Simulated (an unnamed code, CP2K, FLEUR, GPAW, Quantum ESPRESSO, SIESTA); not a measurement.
**One structure in several programs: RuO2 (P4_2/mnm, 6 atoms in the cell)**

Self-consistent single point.

```
RuO2
1.0
    4.43274     0.00000     0.00000
    0.00000     4.43274     0.00000
    0.00000     0.00000     3.07680
Ru O
2 4
Direct
  0.50000   0.50000   0.50000
  0.00000   0.00000   0.00000
  0.80544   0.19456   0.50000
  0.19456   0.80544   0.50000
  0.30544   0.30544   0.00000
  0.69456   0.69456   0.00000
```

Shared settings, as the unnamed code writes them: kpoints.mp_grid.grid = 6 6 9; scf.occupations.method = gaussian; scf.occupations.width = 0.0073 Ry. Potentials and cutoffs stand in the table.

```csv
code,model,pressure (GPa),largest force (eV/Å),cutoff
unnamed code,"LDA (PW92), default PAW files made with PBE",-2.35,0.151,30.9 Ry
SIESTA,"LDA PW92, numerical atomic orbitals DZP, PseudoDojo LDA standard norm-conserving potentials (rewritten from UPF to PSML)",4.73,0.163,grid 350 Ry
FLEUR,"LDA (Perdew-Zunger), all-electron FLAPW (FLEUR), scalar-relativistic valence",–,0.176,Kmax 4.7 1/bohr
Quantum ESPRESSO,"LDA (PZ), GBRV 1.5 ultrasoft (LDA) pseudopotentials",-0.30,0.148,40 Ry
GPAW,"LDA (Perdew-Wang 92), GPAW PAW datasets LDA (gpaw-data 1.0.1)",–,0.132,950 eV
CP2K,"LDA (Pade form), GPW, DZVP-MOLOPT-SR-GTH basis, GTH-PADE potentials (GTH_POTENTIALS)",0.42,0.105,grid 500 Ry
```

A dash marks a value that a program does not give, or that is left out as unsure.

On the unnamed code's run: spin polarisation is off.

The spread over the programs that give each value: pressure within 7.08 GPa; largest force within 0.071 eV/Å.

SIESTA and CP2K use small atom-centred bases, whose incompleteness enters pressures, forces and empty levels differently from a plane-wave cutoff. FLEUR treats all electrons, but the usual bases taken here (sphere radii, linearisation, local orbitals, empty states) were not tested for convergence, so the values are no reference for the others. The unnamed code's pressure is given at a fixed set of plane waves, as the other plane-wave codes print theirs; with its correction for the finite basis it is -1.26 GPa (the shift of 1.09 GPa shows how far the cutoff is from converged). The pressure of GPAW is left out: its cutoff lies under the one at which its stress was checked. The same LDA comes in different parametrisations, which differ slightly.

The starting cell comes from a database of computed structures (which also holds hypothetical and non-ambient phases and stackings), without a prior relaxation at this level. Its lattice was rescaled by a random factor within 2.5 % of one.

Keys are those of the unnamed code.
